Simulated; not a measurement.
Step 1 of the relaxation of N on the Te site + 1 H in zinc-blende CdTe, charge 0: positions (Å) and forces (eV/Å). Calculation: PBE, PAW (plane waves to 420 eV). 2×2×2 shifted k-points, no spin polarisation. The relaxation began from host sites, with small random moves. Other starts of this defect can end lower.

```
65
Lattice="13.2400 0.0000 0.0000 0.0000 0.0000 -13.2400 0.0000 13.2400 0.0000" Properties=species:S:1:pos:R:3:forces:R:3 pbc="T T T"
Cd    -0.0058    -0.0035    -0.0060    0.0850    0.0335    0.0668
Cd    -0.0534     3.3371    -3.3131    0.4308    0.0669    0.2298
Cd     3.2872     3.3199    -0.0546   -0.7400    0.6890   -0.6183
Cd     3.3055    -0.0077    -3.3086    0.0168    0.0420    0.0328
N      1.6563     4.9187    -1.6932    2.6368    2.5385    2.4872
Te     1.6486     1.6524    -4.9707    0.0193    0.1879    0.2229
Te     4.9684     1.6485    -1.6498   -0.0060   -0.0096   -0.0846
Te     4.9649     4.9715    -4.9588    0.0847   -0.1469   -0.1027
Cd    -0.0121     6.6767     0.0156    0.5227   -0.7860   -0.5718
Cd    -0.0026     9.9249    -3.3031    0.0140   -0.0221   -0.0144
Cd     3.3098     9.9271     0.0085    0.0302    0.0036   -0.0784
Cd     3.3032     6.5892    -3.3610   -0.6532   -0.5486    0.8149
Te     1.6474    11.5801    -1.6552    0.0234    0.0026    0.0172
Te     1.6615     8.2803    -4.9617   -0.1136   -0.0358   -0.0197
Te     4.9665     8.2708    -1.6472   -0.0730   -0.0525   -0.0667
Te     4.9568    11.5815    -4.9660    0.0484    0.0304    0.0103
Cd     0.0075    -0.0002    -6.6250   -0.0544   -0.0370   -0.0126
Cd     0.0006     3.3053    -9.9377   -0.0174    0.0159   -0.0189
Cd     3.3061     3.3163    -6.6149    0.0422   -0.0028   -0.0290
Cd     3.3084    -0.0075    -9.9253   -0.0073    0.0349   -0.0488
Te     1.6465     4.9625    -8.2764    0.0455    0.0066   -0.0192
Te     1.6512     1.6559   -11.5769    0.0272    0.0038   -0.1049
Te     4.9691     1.6493    -8.2806   -0.0286    0.0190    0.0598
Te     4.9710     4.9717   -11.5843   -0.0859   -0.0629   -0.0501
Cd     0.0015     6.6118    -6.6234    0.0664    0.0664    0.0240
Cd     0.0078     9.9258    -9.9287   -0.0221    0.0226    0.0106
Cd     3.3173     9.9278    -6.6153   -0.0285   -0.0164   -0.0108
Cd     3.3079     6.6244    -9.9375    0.0369   -0.0595    0.0401
Te     1.6616    11.5814    -8.2701   -0.0171   -0.0087    0.0113
Te     1.6639     8.2763   -11.5844    0.0135    0.0255    0.0252
Te     4.9570     8.2753    -8.2708    0.0535   -0.0117   -0.0153
Te     4.9590    11.5808   -11.5902    0.0424    0.0093    0.0643
Cd     6.6212    -0.0086     0.0023   -0.0243    0.0445    0.0226
Cd     6.6209     3.3024    -3.3147   -0.0575    0.0056    0.0388
Cd     9.9375     3.3105    -0.0049   -0.0496    0.0520    0.0257
Cd     9.9290    -0.0088    -3.3117   -0.0023   -0.0033   -0.0327
Te     8.2722     4.9595    -1.6616    0.0312    0.0047    0.0119
Te     8.2740     1.6548    -4.9561    0.0322   -0.0255   -0.0693
Te    11.5865     1.6626    -1.6504    0.0932    0.0471    0.0106
Te    11.5893     4.9583    -4.9608    0.0038    0.2166    0.0434
Cd     6.6254     6.6132     0.0025   -0.0071    0.0385    0.0034
Cd     6.6192     9.9389    -3.3095   -0.0351   -0.0360    0.0414
Cd     9.9384     9.9318     0.0027   -0.0264    0.0119    0.0359
Cd     9.9272     6.6272    -3.3054   -0.0260   -0.0148    0.0165
Te     8.2759    11.5888    -1.6469    0.0483   -0.0174   -0.0315
Te     8.2664     8.2731    -4.9631    0.0720    0.0411   -0.0044
Te    11.5804     8.2737    -1.6474   -0.0043    0.0291   -0.1088
Te    11.5909    11.5782    -4.9657    0.0005    0.0437    0.0154
Cd     6.6193    -0.0089    -6.6213    0.0072    0.0179    0.0019
Cd     6.6209     3.3011    -9.9312   -0.0276    0.0117   -0.0372
Cd     9.9367     3.3124    -6.6144   -0.0649   -0.0870   -0.0657
Cd     9.9241     0.0066    -9.9286    0.0361   -0.0097   -0.0038
Te     8.2687     4.9608    -8.2799    0.0563   -0.0073    0.0761
Te     8.2832     1.6569   -11.5882   -0.0276   -0.0153   -0.0167
Te    11.5933     1.6524    -8.2729   -0.0506    0.0169    0.0135
Te    11.5811     4.9627   -11.5928    0.0665    0.0273    0.0014
Cd     6.6282     6.6209    -6.6165   -0.0566   -0.0136   -0.0303
Cd     6.6255     9.9308    -9.9229   -0.0521   -0.0057   -0.0195
Cd     9.9384     9.9318    -6.6173   -0.0227   -0.0387   -0.0052
Cd     9.9254     6.6124    -9.9286    0.0181    0.0207   -0.0338
Te     8.2829    11.5810    -8.2766   -0.0108    0.0156    0.0294
Te     8.2745     8.2835   -11.5821    0.0298   -0.0324   -0.0039
Te    11.5916     8.2694    -8.2726   -0.0365    0.0002   -0.0108
Te    11.5927    11.5893   -11.5833   -0.0347   -0.0204    0.0247
H      2.5499     5.8760    -0.8179   -2.2712   -2.3156   -2.1899
```

The cell's energy here lies 3.62 eV above the relaxed end, reached after 11 steps.
